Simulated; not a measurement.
Point defect Li on the Zn site (Li_Zn) in zinc-blende ZnS

All values below come from PBE, PAW (plane waves to 420 eV). The supercell holds 64 host sites (2×2×2 repeats of a cell of 8 atoms), with a 2×2×2 shifted k-point sampling for the final energies. Site at the start: the Zn site. Finite-size correction: monopole term and site-potential alignment. Dielectric constants: PBE linear response of the host. Host gap at this level: 2.01 eV. These values are not converged in cell size to better than tenths of an eV. The semilocal functional narrows the gap, so deep levels can fall outside it. Spin–orbit coupling is left out. Each state is the lowest found from its start.

Formation energies E_f are given with the Fermi level at the valence-band maximum. Chemical conditions: S-rich (Δμ(Zn) = -1.65 eV, Δμ(Li) = -2.04 eV, bounded by Li2S (Fm-3m); only phases computed here count, gases as isolated molecules at 0 K); Zn-rich (Δμ(Zn) = 0.00 eV, Δμ(Li) = -1.22 eV, bounded by Li2S (Fm-3m); only phases computed here count, gases as isolated molecules at 0 K). Reference phases: Li: bcc Li, Zn: hcp Zn.

Charges with a result: +1, 0, −1. Others weren't obtained, and one of them could lie lower, also by skipping a charge.

| charge | moment (μB) | largest move off a lattice site (Å) | image correction with alignment (eV) | E_f, S-rich (eV) | E_f, Zn-rich (eV) |
|---|---|---|---|---|---|
| +1* | not spin-polarised | 0.03 | – | – | – |
| 0* | 0.1 | 0.04 | – | – | – |
| −1 | not spin-polarised | 0.04 | 0.30 | 0.98 | 1.81 |

* At this level the carrier isn't localised at the defect: at charge +1 holes occupy the valence band; at charge 0 holes occupy the valence band. Such a state is shallow or no state of the defect, and this cell gives it no level.

Starting moments that weren't kept: charge 0 began with 1 μB and ended with 0.1.

Flagged in the runs: a doubtful potential alignment.
